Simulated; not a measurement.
**L1₀ (CuAu-type) FePd: properties by level of theory**

| level (code) | lattice parameter a of the two-atom tetragonal cell (Å) | c axis length (Å) | enthalpy of formation from bcc Fe and fcc Pd (eV/atom) | magnetic moment on the Fe site (μB) |
|---|---|---|---|---|
| LDA | 2.635 | 3.672 | 0.010 | 2.80 |
| B3LYP (VWN-RPA form) | 2.782 | 3.796 | -0.290 | 3.40 |
| PBE0 | 2.753 | 3.738 | -0.369 | 3.50 |

The program's density-functional and Hartree–Fock values are scalar-relativistic unless marked +SOC, with PAW data made under PBE.

Spin-polarised runs: LDA (parallel moments), B3LYP (VWN-RPA form) (parallel moments), PBE0 (parallel moments). The fcc Pd reference was run without spin polarisation. Hybrids tend to make Pd ferromagnetic, and a magnetic reference of lower energy would make their enthalpies of formation less negative.

The program is an electronic-structure code.
